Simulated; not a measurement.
Consider ScCuO2 (space group P6_3/mmc, No. 194; a = 3.2029 Å, c = 11.2843 Å). Axes: x lies along a and z along c of the hexagonal cell.

The values are results of PBEsol/PAW, no SOC, not measurements.

The change: the cell is stretched by 1.50 % along z with no lateral relaxation, atoms relaxed at fixed cell.

Task: Predict the stress tensor and what it implies for the stiffness.

Result: Stress of the strained cell less that of the base (GPa, compression positive):
```
  -1.53    0.00    0.00
   0.00   -1.53    0.00
   0.00    0.00   -5.67
```

Then −Δσ_ii/ε with ε = 0.0150 gives secant stiffness values (nonlinear terms included at this strain): C33 ≈ 378 GPa, C13 ≈ 102 GPa and C23 ≈ 102 GPa.

Whether these cells are dynamically stable was not tested. No Hubbard U is applied. All final runs are without spin polarisation.
